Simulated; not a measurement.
The starting structures come from a database of crystals and need not be the phases stable at ambient conditions.

 Where the default PAW files enter, the runs use the earlier of the program's two default sets.

Evanescent states of TlCl (Pm-3m, CsCl type, not sure to be the ambient phase, 2 atoms a cell, 30.1 Å³ an atom, -3 GPa at this level) along the normal of (111)

All values below come from PBEsol (plane waves, PAW).

No gap correction and no spin-orbit coupling.

Energies count from the valence-band top; κ is the least over a 6×6 mesh across the current.

| E (eV) | κ (1/Å) | where |
|---|---|---|
| 0.06 | 0.078 | off Γ |
| 0.17 | 0.125 | off Γ |
| 0.28 | 0.150 | off Γ |
| 0.39 | 0.166 | off Γ |
| 0.49 | ? | off Γ |
| 0.60 | ? | off Γ |
| 0.71 | ? | off Γ |
| 0.82 | ? | off Γ |
| 0.94 | ? | off Γ |
| 1.04 | ? | off Γ |
| 1.16 | ? | off Γ |
| 1.26 | ? | off Γ |
| 1.38 | ? | off Γ |
| 1.49 | ? | off Γ |
| 1.59 | ? | off Γ |
| 1.71 | 0.145 | off Γ |
| 1.81 | 0.126 | off Γ |
| 1.93 | 0.101 | off Γ |
| 2.04 | 0.062 | off Γ |

**Question.** Complete the blanks.

**Answer.** 
- 0.49, κ (1/Å): 0.178
- 0.60, κ (1/Å): 0.185
- 0.71, κ (1/Å): 0.190
- 0.82, κ (1/Å): 0.193
- 0.94, κ (1/Å): 0.194
- 1.04, κ (1/Å): 0.193
- 1.16, κ (1/Å): 0.190
- 1.26, κ (1/Å): 0.186
- 1.38, κ (1/Å): 0.179
- 1.49, κ (1/Å): 0.170
- 1.59, κ (1/Å): 0.159
